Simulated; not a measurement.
Given:

```xyz
2
Lattice="3.2577 0.0000 0.0000 0.0000 3.2577 0.0000 1.6289 -1.6289 2.3749" Properties=species:S:1:pos:R:3 pbc="T T T"
Na     0.0000     0.0000     0.0000
F      1.6289     1.6289     0.0000
```

No spin polarisation.

All numbers come from PBE, no SOC. k-mesh 12×12×12 (Γ-centred); smearing 0.05 eV (Fermi–Dirac).

What mean in-plane stress (compression positive) does the calculation give?

+2.3 GPa.

What is the computed band gap?

6.24 eV.

Estimate the gap character.

Direct at Γ.

What electron mass does the calculation give?

0.56 mₑ (at Γ).

The cells carry an imposed strain or load. Effective masses come from finite differences of ±0.01 Å⁻¹. Stability against distortions was not tested. The cell was made from NaF in the rock salt structure (space group Fm-3m, No. 225) by this change: biaxial strain −2.00 %, plane normal [001], relaxed out of plane.
